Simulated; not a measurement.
Start from AlAs in the zinc blende structure (space group F-43m, No. 216; a = 5.675 Å).

Structures relaxed with PBEsol, PAW, 420 eV (without spin-orbit coupling).

Base:

Simulated powder pattern, Mo Kα, λ = 0.71073 Å (kinematic, ideal powder, no thermal factors, no anomalous dispersion; the 14 strongest lines at most, above 2 %, up to 2θ = 40°):

```tsv
2θ (°)	I/Imax (%)	hkl
12.45	100	(111)
14.39	19	(200)
20.40	66	(220)
23.97	52	(311)
25.06	5.8	(222)
29.01	12	(400)
31.68	22	(331)
32.53	7.8	(420)
35.73	24	(422)
37.98	16	(333)
```

Modification: the cell is scaled by 0.9431 in all directions; the atoms relax in the strained cell.

Q: How do the reflections move or split?

A: 
Simulated powder pattern, Mo Kα, λ = 0.71073 Å (kinematic, ideal powder, no thermal factors, no anomalous dispersion; the 14 strongest lines at most, above 2 %, up to 2θ = 40°):

```
2θ (°)  d (Å)  I/Imax (%)    hkl
------  -----  ----------  -----
13.21   3.090         100  (111)
15.26   2.676          19  (200)
21.65   1.892          65  (220)
25.44   1.614          50  (311)
26.60   1.545         5.6  (222)
30.81   1.338          11  (400)
33.65   1.228          21  (331)
34.55   1.197         7.4  (420)
37.97   1.092          22  (422)
```

The indices refer to the base's conventional cell; one index is shown for lines that coincide.

Whether these cells are dynamically stable was not tested.
